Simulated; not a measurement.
## Na2CO3: pressure series

Start from Na2CO3 (space group P6_3/mmc, No. 194; a = 5.276 Å, c = 6.355 Å; a cell from a computed database, its experimental status unchecked).

Cell and atoms are relaxed at each pressure.

Computed with PBE/PAW, without spin-orbit coupling.

```
change            band gap  c/a ratio     density  shortest interatomic distance
----------------  --------  ---------  ----------  -----------------------------
base               3.18 eV      1.205  2.30 g/cm³                        1.296 Å
pressure −2 GPa    2.97 eV      1.244  2.16 g/cm³                        1.300 Å
pressure −1 GPa    3.08 eV      1.223  2.23 g/cm³                        1.298 Å
pressure 3 GPa     3.43 eV      1.162  2.46 g/cm³                        1.292 Å
pressure 7 GPa     3.69 eV      1.121  2.62 g/cm³                        1.287 Å
pressure 15 GPa    4.10 eV      1.065  2.88 g/cm³                        1.278 Å
pressure 30 GPa    4.67 eV      1.002  3.22 g/cm³                        1.265 Å
pressure 50 GPa    4.73 eV      0.954  3.56 g/cm³                        1.250 Å
pressure 75 GPa    4.72 eV      0.919  3.89 g/cm³                        1.235 Å
pressure 100 GPa   4.73 eV      0.895  4.16 g/cm³                        1.222 Å
```

From pressure 30 GPa on, the axis ratios lie over 15 % from the base's, so the cell there is far from its starting form. Load acts through the strain it causes; cell and atoms are relaxed under it. Stability against distortions was not tested. No other phases were tried under pressure.
